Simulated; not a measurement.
Consider KNbO$_{3}$ in the cubic perovskite structure (space group Pm-3m, No. 221; a = 3.996 Å). Axes: x, y, z lie along the cube axes.

Level of theory: r2SCAN (plane waves to 500 eV, PAW, scalar-relativistic without spin-orbit coupling).

The change: biaxial strain −0.99 %, plane normal [001], relaxed out of plane (Cartesian); in-plane vectors clamped, the third vector and the atoms free.

Problem. How does this affect the in-plane stress?

Solution. The mean in-plane stress (compression positive) amounts to +5.0 GPa.

Problem. What happens to the out-of-plane strain?

Solution. The out-of-plane strain amounts to +0.39 %.

No phonon test of stability was made. Many cubic perovskites are stable only at high temperature; tilts and polar distortions were not tested. This is not the structure that KNbO3 has at room temperature and ambient pressure.

The program is a first-principles code.
